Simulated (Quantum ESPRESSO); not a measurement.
Quantum ESPRESSO run on NbN (Fm-3m, 2 atoms in the cell): self-consistent single point

Method: PBE, SSSP 1.1.2 efficiency (PBE) pseudopotentials (plane waves; Quantum ESPRESSO).

The input file:

```fortran
&CONTROL
 calculation = 'scf'
 prefix = 'pwscf'
 outdir = './work'
 pseudo_dir = './'
 tprnfor = .true.
 tstress = .true.
/
&SYSTEM
 ibrav = 2
 celldm(1) = 8.35757457
 nat = 2
 ntyp = 2
 ecutwfc = 50
 ecutrho = 400
 occupations = 'smearing'
 smearing = 'fd'
 degauss = 0.0073499
/
&ELECTRONS
 conv_thr = 1e-10
/
ATOMIC_SPECIES
Nb    92.9064  Nb.pbe-spn-kjpaw_psl.0.3.0.UPF
N     14.0070  N.pbe-n-radius_5.UPF
ATOMIC_POSITIONS {crystal}
Nb    0.50000000    0.50000000    0.50000000
N     0.00000000    0.00000000    0.00000000
K_POINTS {automatic}
17 17 17  0 0 0
```

Log, with long lists cut:

```
     file Nb.pbe-spn-kjpaw_psl.0.3.0.UPF: wavefunction(s)  4S 4P renormalized
     G-vector sticks info
     --------------------
     sticks:   dense  smooth     PW     G-vecs:    dense   smooth      PW
     Sum         955     475    163                19747     6879    1291

     bravais-lattice index     =            2
     lattice parameter (alat)  =       8.3576  a.u.
     unit-cell volume          =     145.9422 (a.u.)^3
     number of atoms/cell      =            2
     number of atomic types    =            2
     number of electrons       =        18.00
     number of Kohn-Sham states=           13
     kinetic-energy cutoff     =      50.0000  Ry
     charge density cutoff     =     400.0000  Ry
     scf convergence threshold =      1.0E-10
     mixing beta               =       0.7000
     number of iterations used =            8  plain     mixing
     Exchange-correlation= PBE
                           (   1   4   3   4   0   0   0)

     crystal axes: (cart. coord. in units of alat)
               a(1) = (  -0.500000   0.000000   0.500000 )
               a(2) = (   0.000000   0.500000   0.500000 )
               a(3) = (  -0.500000   0.500000   0.000000 )

     reciprocal axes: (cart. coord. in units 2 pi/alat)
               b(1) = ( -1.000000 -1.000000  1.000000 )
               b(2) = (  1.000000  1.000000  1.000000 )
               b(3) = ( -1.000000  1.000000 -1.000000 )

     ./Nb.pbe-spn-kjpaw_psl.0.3.0.UPF
     Pseudo is Projector augmented-wave + core cor, Zval = 13.0
     Shape of augmentation charge: PSQ
     Using radial grid of 1227 points,  6 beta functions with:
     Q(r) pseudized with 0 coefficients

     ./N.pbe-n-radius_5.UPF
     Pseudo is Ultrasoft + core correction, Zval =  5.0
     Using radial grid of 1085 points,  4 beta functions with:
     Q(r) pseudized with 0 coefficients

     atomic species   valence    mass     pseudopotential
     Nb               13.00    92.90640     Nb( 1.00)
     N                 5.00    14.00700     N ( 1.00)

     48 Sym. Ops., with inversion, found

   Cartesian axes

     site n.     atom                  positions (alat units)
         1        Nb     tau(   1) = (  -0.5000000   0.5000000   0.5000000  )
         2        N      tau(   2) = (   0.0000000   0.0000000   0.0000000  )

     number of k points=   165  Fermi-Dirac smearing, width (Ry)=  0.0073

     Number of k-points >= 100: set verbosity='high' to print them.

     Dense  grid:    19747 G-vectors     FFT dimensions: (  40,  40,  40)

     Smooth grid:     6879 G-vectors     FFT dimensions: (  27,  27,  27)

     Initial potential from superposition of free atoms

     starting charge      17.9979, renormalised to      18.0000

     Self-consistent Calculation

     iteration #  1     ecut=    50.00 Ry     beta= 0.70
     Davidson diagonalization with overlap
     ethr =  1.00E-02,  avg # of iterations =  2.1

     total energy              =    -354.08932042 Ry
     estimated scf accuracy    <       0.94720291 Ry

     iteration #  2     ecut=    50.00 Ry     beta= 0.70
     Davidson diagonalization with overlap
     ethr =  5.26E-03,  avg # of iterations =  3.2

     total energy              =    -354.03263734 Ry
     estimated scf accuracy    <       2.99003491 Ry

     iteration #  3     ecut=    50.00 Ry     beta= 0.70
     Davidson diagonalization with overlap
     ethr =  5.26E-03,  avg # of iterations =  2.3

     total energy              =    -354.60477720 Ry
     estimated scf accuracy    <       0.01935361 Ry

   [... 17 blocks of this kind left out ...]

     iteration # 21     ecut=    50.00 Ry     beta= 0.70
     Davidson diagonalization with overlap
     ethr =  6.82E-13,  avg # of iterations =  1.8

     total energy              =    -354.60103191 Ry
     estimated scf accuracy    <          1.7E-10 Ry

     iteration # 22     ecut=    50.00 Ry     beta= 0.70
     Davidson diagonalization with overlap
     ethr =  6.82E-13,  avg # of iterations =  3.0

     End of self-consistent calculation

     Number of k-points >= 100: set verbosity='high' to print the bands.

     the Fermi energy is    20.2839 ev

!    total energy              =    -354.60103191 Ry
     estimated scf accuracy    <          1.3E-11 Ry
     smearing contrib. (-TS)   =      -0.00230260 Ry
     internal energy E=F+TS    =    -354.59872931 Ry

     The total energy is F=E-TS. E is the sum of the following terms:
     one-electron contribution =      -3.75845418 Ry
     hartree contribution      =      15.49758116 Ry
     xc contribution           =     -34.47044026 Ry
     ewald contribution        =    -123.37652614 Ry
     one-center paw contrib.   =    -208.49088989 Ry

     convergence has been achieved in  22 iterations

     Forces acting on atoms (cartesian axes, Ry/au):

     atom    1 type  1   force =    -0.00000000   -0.00000000    0.00000000
     atom    2 type  2   force =     0.00000000    0.00000000   -0.00000000

     Total force =     0.000000     Total SCF correction =     0.000000

          total   stress  (Ry/bohr**3)                   (kbar)     P=       -2.45
  -0.00001663   0.00000000   0.00000000           -2.45        0.00        0.00
   0.00000000  -0.00001663   0.00000000            0.00       -2.45        0.00
   0.00000000   0.00000000  -0.00001663            0.00        0.00       -2.45

   JOB DONE.
```

The run converged in 22 iterations.

The starting cell comes from a database of computed structures (which also holds hypothetical and non-ambient phases and stackings), without a prior relaxation at this level. Its lattice was rescaled by a random factor within 2.5 % of one. Spin polarisation is off.

Cost on one core of a shared machine: roughly 50 s.
